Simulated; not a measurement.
Pair distribution function (Ga-N) of GaN (zinc blende; a metastable form), cell Ga32N32, started from the crystal, above the temperature where the real material decomposes or loses its volatile element at ambient pressure [in the run: it stayed crystalline; mean temperature 1599 K (target 1670 K); density 5.74 g/cm³, volume +5 % from the start crystal's; mean pressure 1.0 GPa against a target of 0; Γ point only, which a denser mesh shifts by 0.2 GPa in pressure and 0.03 eV/Å in forces], from MD at 1599 K. Method: PBE (plane waves, PAW). Volume per atom 12.11 Å³, mean pressure 1.0 GPa.

(r (Å), g(r)): (1.18, 0.00); (1.22, 0.00); (1.26, 0.00); (1.30, 0.00); (1.34, 0.00); (1.38, 0.00); (1.42, 0.00); (1.46, 0.00); (1.50, 0.00); (1.54, 0.00); (1.58, 0.00); (1.62, 0.00); (1.66, 0.02); (1.70, 0.08); (1.74, 0.43); (1.78, 1.26); (1.82, 2.58); (1.86, 4.53); (1.90, 5.81); (1.94, 6.71); (1.98, 6.38); (2.02, 5.83); (2.06, 4.67); (2.10, 3.63); (2.14, 2.46); (2.18, 1.65); (2.22, 1.03); (2.26, 0.63); (2.30, 0.38); (2.34, 0.21); (2.38, 0.13); (2.42, 0.07); (2.46, 0.03); (2.50, 0.03); (2.54, 0.01); (2.58, 0.01); (2.62, 0.00); (2.66, 0.00); (2.70, 0.00); (2.74, 0.00); (2.78, 0.00); (2.82, 0.00); (2.86, 0.00); (2.90, 0.00); (2.94, 0.00); (2.98, 0.00); (3.02, 0.00); (3.06, 0.00); (3.10, 0.00); (3.14, 0.00); (3.18, 0.01); (3.22, 0.03); (3.26, 0.05); (3.30, 0.09); (3.34, 0.18); (3.38, 0.27); (3.42, 0.42); (3.46, 0.64); (3.50, 0.98); (3.54, 1.28); (3.58, 1.76); (3.62, 2.03); (3.66, 2.57); (3.70, 2.94); (3.74, 3.25); (3.78, 3.32); (3.82, 3.43); (3.86, 3.27); (3.90, 3.07); (3.94, 2.59); (3.98, 2.15); (4.02, 1.76); (4.06, 1.30); (4.10, 0.96); (4.14, 0.62); (4.18, 0.42); (4.22, 0.26); (4.26, 0.14); (4.30, 0.08); (4.34, 0.04); (4.38, 0.02); (4.42, 0.02); (4.46, 0.02); (4.50, 0.03); (4.54, 0.05)

### Question
From these data, give where the first shell ends and the number of neighbours in it.

### Answer
g is nil from 2.6 to 3.1 Å, so any cut there serves; 4.0 N round each Ga and 4.0 Ga round each N in the shell, from n = 4πρ∫r²g(r)dr.
